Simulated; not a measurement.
A 65-atom cell of Ca vacancy + 2 H in rock-salt CaO, charge 0, off equilibrium (a step of a relaxation). Method: PBE, PAW (plane waves to 420 eV). 2×2×2 shifted k-points, no spin polarisation. The relaxation began from host sites, with small random moves. Other starts of this defect can end lower.

```
65
Lattice="9.662 0.000 0.000 0.000 9.662 0.000 0.000 0.000 9.662" Properties=species:S:1:pos:R:3 pbc="T T T"
Ca     0.006     2.472     2.473
Ca     2.471     0.000     2.375
Ca     2.500     2.398    -0.006
O      0.024     0.005     2.354
O      0.004     2.365     0.001
O      2.534     0.040     0.041
O      2.395     2.414     2.411
Ca     0.006    -0.019     4.839
Ca    -0.006     2.373     7.160
Ca     2.374     0.015     7.309
Ca     2.429     2.414     4.842
O      0.002     0.046     7.061
O      0.000     2.414     4.791
O      2.410     0.013     4.811
O      2.415     2.437     7.252
Ca    -0.001     4.829    -0.017
Ca     0.018     7.160     2.377
Ca     2.433     4.841     2.423
Ca     2.360     7.305    -0.003
O      0.001     4.796     2.420
O      0.013     7.063     0.059
O      2.419     4.797     0.015
O      2.408     7.249     2.437
Ca     0.006     4.861     4.852
Ca     0.010     7.333     7.330
Ca     2.407     4.846     7.261
Ca     2.409     7.263     4.848
O      0.003     4.824     7.254
O      0.000     7.257     4.818
O      2.416     4.833     4.839
O      2.413     7.260     7.260
Ca     4.829    -0.009    -0.001
Ca     4.836     2.432     2.431
Ca     7.167    -0.011     2.394
Ca     7.179     2.366     0.001
O      4.835     0.007     2.442
O      4.838     2.435     0.013
O      7.147     0.038     0.061
O      7.270     2.418     2.421
Ca     4.828     0.001     4.847
Ca     4.837     2.421     7.246
Ca     7.282     0.011     7.292
Ca     7.237     2.424     4.833
O      4.834     0.021     7.242
O      4.832     2.424     4.836
O      7.259     0.011     4.817
O      7.268     2.433     7.256
Ca     4.845     4.861     0.005
Ca     4.832     7.247     2.419
Ca     7.235     4.848     2.414
Ca     7.303     7.324     0.006
O      4.830     4.831     2.424
O      4.831     7.243     0.015
O      7.260     4.809     0.015
O      7.253     7.260     2.436
Ca     4.836     4.841     4.843
Ca     4.837     7.263     7.272
Ca     7.261     4.852     7.271
Ca     7.252     7.254     4.846
O      4.834     4.840     7.248
O      4.829     7.253     4.847
O      7.253     4.832     4.844
O      7.244     7.270     7.259
H     -0.014    -0.185     1.364
H      0.013     1.387    -0.134
```

Problem. Which atoms (counted from 1) feel the largest forces, and how much energy is released by the end of this relaxation?

Solution. 
| atom | Fx | Fy | Fz | size (eV/Å) |
|---|---|---|---|---|
| O4 | -0.17 | -0.35 | -1.13 | 1.20 |
| H64 | 0.05 | 0.33 | 1.09 | 1.14 |
| O5 | 0.01 | -0.38 | -0.13 | 0.40 |
| H65 | 0.00 | 0.33 | 0.10 | 0.34 |
| Ca17 | -0.09 | -0.07 | 0.17 | 0.21 |
| O38 | -0.07 | -0.09 | -0.16 | 0.20 |
Relaxation lowers the energy by 0.064 eV.
